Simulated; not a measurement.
Pair distribution function (C-Si) of SiC (zinc blende; 3C polytype), cell Si32C32, with the crystal as the starting point, held near 10 GPa [in the run: it stayed crystalline; mean temperature 306 K (target 300 K); density 3.29 g/cm³, volume -2 % from the start crystal's; Γ point only, which a denser mesh shifts by -0.3 GPa in pressure and 0.03 eV/Å in forces], from MD at 306 K. Computed with PBE (plane waves, PAW). Volume per atom 10.12 Å³, mean pressure 9.9 GPa.

(r (Å), g(r)): (1.14, 0.00); (1.18, 0.00); (1.22, 0.00); (1.26, 0.00); (1.30, 0.00); (1.34, 0.00); (1.38, 0.00); (1.42, 0.00); (1.46, 0.00); (1.50, 0.00); (1.54, 0.00); (1.58, 0.00); (1.62, 0.00); (1.66, 0.00); (1.70, 0.00); (1.74, 0.05); (1.78, 1.30); (1.82, 8.38); (1.86, 17.0); (1.90, 13.6); (1.94, 4.84); (1.98, 0.75); (2.02, 0.06); (2.06, 0.00); (2.10, 0.00); (2.14, 0.00); (2.18, 0.00); (2.22, 0.00); (2.26, 0.00); (2.30, 0.00); (2.34, 0.00); (2.38, 0.00); (2.42, 0.00); (2.46, 0.00); (2.50, 0.00); (2.54, 0.00); (2.58, 0.00); (2.62, 0.00); (2.66, 0.00); (2.70, 0.00); (2.74, 0.00); (2.78, 0.00); (2.82, 0.00); (2.86, 0.00); (2.90, 0.00); (2.94, 0.00); (2.98, 0.00); (3.02, 0.00); (3.06, 0.00); (3.10, 0.00); (3.14, 0.00); (3.18, 0.00); (3.22, 0.00); (3.26, 0.00); (3.30, 0.00); (3.34, 0.00); (3.38, 0.02); (3.42, 0.22); (3.46, 1.13); (3.50, 3.68); (3.54, 7.37); (3.58, 9.94); (3.62, 8.59); (3.66, 4.58); (3.70, 1.62); (3.74, 0.35); (3.78, 0.04); (3.82, 0.00); (3.86, 0.00); (3.90, 0.00); (3.94, 0.00); (3.98, 0.00); (4.02, 0.00); (4.06, 0.00); (4.10, 0.00); (4.14, 0.00); (4.18, 0.00); (4.22, 0.00); (4.26, 0.00); (4.30, 0.00)

Question: From these data, give where the first shell ends and the number of neighbours in it.

Answer: g is nil from 2.1 to 3.3 Å, so any cut there serves; 4.0 Si round each C and 4.0 C round each Si in the shell, from n = 4πρ∫r²g(r)dr.
